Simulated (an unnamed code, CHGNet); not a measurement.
# GePd2 (P-62m, No. 189; cell taken from a computed entry): properties by level of theory

```json
[
 {"level (code)": "CHGNet 0.3.0", "lattice constant a (Å)": "?", "c axis length (Å)": "?"},
 {"level (code)": "LDA (unnamed code)", "lattice constant a (Å)": "?", "c axis length (Å)": "3.391"},
 {"level (code)": "PBE (unnamed code)", "lattice constant a (Å)": "6.773", "c axis length (Å)": "3.493"},
 {"level (code)": "PBE-D3(BJ) (unnamed code)", "lattice constant a (Å)": "?", "c axis length (Å)": "3.391"},
 {"level (code)": "r²SCAN (unnamed code)", "lattice constant a (Å)": "6.689", "c axis length (Å)": "?"},
 {"level (code)": "r²SCAN+rVV10 (unnamed code)", "lattice constant a (Å)": "6.673", "c axis length (Å)": "3.471"}
]
```

### Question
Complete the blanks.

### Answer

- CHGNet 0.3.0, lattice constant a (Å): 6.638
- CHGNet 0.3.0, c axis length (Å): 3.688
- LDA (unnamed code), lattice constant a (Å): 6.629
- PBE-D3(BJ) (unnamed code), lattice constant a (Å): 6.739
- r²SCAN (unnamed code), c axis length (Å): 3.498

Caveats: the relaxation could not lower the start's symmetry, so the cell can be a saddle point above a distorted one (CHGNet 0.3.0, LDA, PBE, PBE-D3(BJ), r²SCAN, r²SCAN+rVV10). The unnamed code's density-functional and Hartree–Fock values are scalar-relativistic unless marked +SOC, with PAW data made under PBE.

The crystal itself was run without spin with LDA, PBE, PBE-D3(BJ), r²SCAN, r²SCAN+rVV10; a magnetic state was not tried in these runs.

Computed values are for the static lattice.
